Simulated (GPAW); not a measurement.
Variants of one calculation on NaZnSb (P4/nmm, 6 atoms in the cell)

```yaml
crystal:
  lattice:
    - [4.48484, 0.00000, 0.00000]
    - [0.00000, 4.48484, 0.00000]
    - [0.00000, 0.00000, 7.56565]
  atoms:
    - { symbol: Zn, position: [0.00000, 0.00000, 0.50000] }
    - { symbol: Zn, position: [0.50000, 0.50000, 0.50000] }
    - { symbol: Na, position: [0.50000, 0.00000, 0.15300] }
    - { symbol: Na, position: [0.00000, 0.50000, 0.84700] }
    - { symbol: Sb, position: [0.50000, 0.00000, 0.72100] }
    - { symbol: Sb, position: [0.00000, 0.50000, 0.27900] }
```

Base run A: PBEsol, GPAW PAW datasets PBEsol (made by gpaw-setup) run with GPAW, self-consistent single point.

Its settings: mode = pw; ecut = 800 eV; xc = PBEsol; kpts = 5 5 3; mesh shift (steps) = 0 0 0; occupations.name = methfessel-paxton; occupations.width = 0.1 eV; occupations.order = 0; nbands = -14; convergence.density = 1e-05 e/electron; symmetry.symmorphic = false; symmetry.tolerance = 0.0005; maxiter = 100.

The starting cell comes from a database of published, mostly measured structures (it also holds non-ambient and calculated ones), without a prior relaxation at this level. Its lattice was rescaled by a random factor within 2.5 % of one. Spin-orbit coupling is off. The run gives no clean gap (levels at the Fermi energy touch, overlap or are partly filled at this smearing), which alone does not show that the compound is a metal.

ΔF is the free energy per atom less that of run A. A dash stands where there is no value to compare (another energy zero or no entropy term, no result, no spin, no clean gap, or a mesh too coarse for one). Total energies depend on the potentials, the functional and any Hubbard or dispersion term, so they are compared only between runs that share all of them.

Runs:
- B: lattice scaled by 0.985
- C: 1 x 1 x 2 supercell, mesh divided and rounded up; kpts: 5 5 3 → 5 5 2; nbands: -14 → -20
- D: dispersion: default → d3 [PBEsol-D3(0)]
- E: symmetry.symmorphic: false → default; symmetry.tolerance: 0.0005 → default; symmetry: default → off
- F: symmetry.tolerance: 0.0005 → default
- G: kpts: 5 5 3 → 4 4 2; occupations.width: 0.1 eV → 0.3 eV
- H: convergence.density: 1e-05 e/electron → 2e-05 e/electron; convergence.energy: default → 1e-07 eV/electron; convergence.eigenstates: default → 1e-11
- I: xc: PBEsol → vdW-DF (libvdwxc); potentials: GPAW PAW datasets revPBE (gpaw-data 1.0.1) [vdW-DF]
- J: convergence.density: 1e-05 e/electron → 0.0001 e/electron; convergence.energy: default → 0.0005 eV/electron; convergence.eigenstates: default → 4e-08
- K: eigensolver: default → {name: davidson, niter: 3}

```
run  ΔF (meV/atom)  pressure (GPa)  largest force (eV/Å)  k-points  valence electrons
---  -------------  --------------  --------------------  --------  -----------------
A             0.00           -2.36                 0.336        12                 68
B            -11.0           -0.72                 0.109        12                 68
C            -0.12           -2.35                 0.340        12                136
D                –           -3.26                 0.316        12                 68
E             0.00           -2.36                 0.336        75                 68
F             0.00           -2.36                 0.336        12                 68
G             12.0           -2.25                 0.367        12                 68
H             0.00           -2.36                 0.335        12                 68
I                –            2.39                 0.443        12                 68
J             0.00           -2.36                 0.336        12                 68
K             0.00           -2.36                 0.336        12                 68
```

Run K against A: The free energy is nearly the same (within 1 meV/atom), the pressure stays at -2.36 GPa and the largest force stays at 0.336 eV/Å.

Run D against A: The pressure goes from -2.36 to -3.26 GPa and the largest force goes from 0.336 to 0.316 eV/Å.
